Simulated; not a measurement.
An H-capped SiC nanowire along [111], 38 atoms a period besides the caps, off equilibrium:

```
CELL_PARAMETERS angstrom
     21.00000     0.00000     0.00000
      0.00000    20.00000     0.00000
      0.00000     0.00000     7.58638
ATOMIC_POSITIONS crystal
  Si 0.32185 0.50000 0.66667
  C  0.32185 0.50000 0.91667
  Si 0.36442 0.42257 0.00000
  C  0.36442 0.42257 0.25000
  Si 0.36442 0.57743 0.00000
  C  0.36442 0.57743 0.25000
  Si 0.40699 0.34514 0.33333
  C  0.40699 0.34514 0.58333
  Si 0.40699 0.50000 0.33333
  C  0.40699 0.50000 0.58333
  Si 0.40699 0.65486 0.33333
  C  0.40699 0.65486 0.58333
  Si 0.44957 0.42257 0.66667
  C  0.44957 0.42257 0.91667
  Si 0.44957 0.57743 0.66667
  C  0.44957 0.57743 0.91667
  Si 0.49214 0.34514 0.00000
  C  0.49214 0.34514 0.25000
  Si 0.49214 0.50000 0.00000
  C  0.49214 0.50000 0.25000
  Si 0.49214 0.65486 0.00000
  C  0.49214 0.65486 0.25000
  Si 0.53472 0.42257 0.33333
  C  0.53472 0.42257 0.58333
  Si 0.53472 0.57743 0.33333
  C  0.53472 0.57743 0.58333
  Si 0.57729 0.34514 0.66667
  C  0.57729 0.34514 0.91667
  Si 0.57729 0.50000 0.66667
  C  0.57729 0.50000 0.91667
  Si 0.57729 0.65486 0.66667
  C  0.57729 0.65486 0.91667
  Si 0.61987 0.42257 0.00000
  C  0.61987 0.42257 0.25000
  Si 0.61987 0.57743 0.00000
  C  0.61987 0.57743 0.25000
  Si 0.66244 0.50000 0.33333
  C  0.66244 0.50000 0.58333
  H  0.28930 0.55920 0.60296
  H  0.28930 0.44080 0.60296
  H  0.27246 0.50000 0.96500
  H  0.33187 0.36338 0.93629
  H  0.31503 0.42257 0.29833
  H  0.33187 0.63662 0.93629
  H  0.31503 0.57743 0.29833
  H  0.37444 0.28595 0.26962
  H  0.35761 0.34514 0.63167
  H  0.43169 0.30024 0.63167
  H  0.37444 0.71405 0.26962
  H  0.43169 0.69976 0.63167
  H  0.35761 0.65486 0.63167
  H  0.45959 0.28595 0.93629
  H  0.51684 0.30024 0.29833
  H  0.45959 0.71405 0.93629
  H  0.51684 0.69976 0.29833
  H  0.54474 0.28595 0.60296
  H  0.64239 0.34514 0.60296
  H  0.60198 0.30024 0.96500
  H  0.54474 0.71405 0.60296
  H  0.64239 0.65486 0.60296
  H  0.60198 0.69976 0.96500
  H  0.68497 0.42257 0.93629
  H  0.64456 0.37766 0.29833
  H  0.68497 0.57743 0.93629
  H  0.64456 0.62234 0.29833
  H  0.72754 0.50000 0.26962
  H  0.68713 0.54491 0.63167
  H  0.68713 0.45509 0.63167
```

These are PBE (plane waves to 420 eV, PAW) values and carry that method's errors. Mesh 1×1×4. No spin polarisation. It repeats along c; a and b span vacuum. An idealised model, cut from the bulk lattice. Fermi–Dirac width 0.02 eV.

Q: What forces act on the atoms (eV/Å, in the order given)?

A: 
| atom | Fx | Fy | Fz |
|---|---|---|---|
| Si1 | 1.020 | 0.000 | 0.930 |
| C2 | 0.376 | 0.000 | -0.438 |
| Si3 | 0.281 | 0.918 | 0.573 |
| C4 | 0.598 | -0.141 | -0.308 |
| Si5 | 0.281 | -0.918 | 0.573 |
| C6 | 0.598 | 0.141 | -0.308 |
| Si7 | 0.321 | 0.561 | 0.634 |
| C8 | 0.183 | 0.316 | -0.380 |
| Si9 | -0.351 | 0.000 | 0.068 |
| C10 | -0.117 | 0.000 | 0.018 |
| Si11 | 0.321 | -0.561 | 0.634 |
| C12 | 0.183 | -0.316 | -0.380 |
| Si13 | -0.152 | -0.258 | 0.087 |
| C14 | -0.027 | -0.052 | 0.073 |
| Si15 | -0.152 | 0.258 | 0.087 |
| C16 | -0.027 | 0.052 | 0.073 |
| Si17 | 0.650 | 0.706 | 0.573 |
| C18 | -0.418 | 0.446 | -0.308 |
| Si19 | -0.003 | 0.000 | 0.036 |
| C20 | 0.003 | 0.000 | -0.034 |
| Si21 | 0.650 | -0.706 | 0.573 |
| C22 | -0.418 | -0.446 | -0.308 |
| Si23 | 0.171 | -0.302 | 0.067 |
| C24 | 0.063 | -0.104 | 0.018 |
| Si25 | 0.171 | 0.302 | 0.067 |
| C26 | 0.063 | 0.104 | 0.018 |
| Si27 | -0.514 | 0.888 | 0.930 |
| C28 | -0.185 | 0.324 | -0.439 |
| Si29 | 0.295 | 0.000 | 0.087 |
| C30 | 0.063 | 0.000 | 0.073 |
| Si31 | -0.514 | -0.888 | 0.930 |
| C32 | -0.185 | -0.324 | -0.439 |
| Si33 | -0.940 | -0.212 | 0.572 |
| C34 | -0.173 | 0.587 | -0.309 |
| Si35 | -0.940 | 0.212 | 0.572 |
| C36 | -0.173 | -0.587 | -0.309 |
| Si37 | -0.651 | 0.000 | 0.634 |
| C38 | -0.362 | 0.000 | -0.381 |
| H39 | -0.537 | 0.640 | -0.340 |
| H40 | -0.537 | -0.640 | -0.340 |
| H41 | -0.078 | 0.000 | 0.033 |
| H42 | -0.449 | -0.755 | -0.288 |
| H43 | -0.051 | -0.027 | 0.004 |
| H44 | -0.449 | 0.755 | -0.288 |
| H45 | -0.051 | 0.027 | 0.004 |
| H46 | -0.448 | -0.777 | -0.352 |
| H47 | 0.055 | -0.124 | 0.023 |
| H48 | -0.135 | -0.015 | 0.023 |
| H49 | -0.448 | 0.777 | -0.352 |
| H50 | -0.135 | 0.015 | 0.023 |
| H51 | 0.055 | 0.124 | 0.023 |
| H52 | -0.428 | -0.767 | -0.288 |
| H53 | 0.003 | -0.058 | 0.005 |
| H54 | -0.428 | 0.767 | -0.288 |
| H55 | 0.003 | 0.058 | 0.005 |
| H56 | -0.285 | -0.787 | -0.340 |
| H57 | 0.824 | -0.146 | -0.340 |
| H58 | 0.039 | -0.067 | 0.033 |
| H59 | -0.285 | 0.787 | -0.340 |
| H60 | 0.824 | 0.146 | -0.340 |
| H61 | 0.039 | 0.067 | 0.033 |
| H62 | 0.879 | -0.012 | -0.288 |
| H63 | 0.049 | -0.031 | 0.005 |
| H64 | 0.879 | 0.012 | -0.288 |
| H65 | 0.049 | 0.031 | 0.005 |
| H66 | 0.899 | 0.000 | -0.352 |
| H67 | 0.080 | -0.109 | 0.023 |
| H68 | 0.080 | 0.109 | 0.023 |
